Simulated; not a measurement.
Take Li2O2 (space group P6_3/mmc, No. 194; a = 3.1231 Å, c = 7.5647 Å; with O–O pairs, as in a peroxide) as the base.

Perturbation: cell and atoms relaxed at a pressure of 1.5 GPa.

Levels (PAW): PBEsol (420 eV, spin-orbit coupling left out); HSE06 (420 eV, spin-orbit coupling left out).

The geometry is relaxed with PBEsol.

| Quantity | Value |
|---|---|
| PBEsol band gap | 2.23 eV |

Problem. Predict the band gap from HSE06.

Solution. The band gap goes up by 2.32 eV (2.23 eV → 4.55 eV).

Single points use the geometry relaxed with PBEsol. HSE06 was sampled on its mesh, a few special points and the semilocal edge points, so its gap is an upper bound. Load acts through the strain it causes; cell and atoms are relaxed under it. Stability against distortions was not tested.
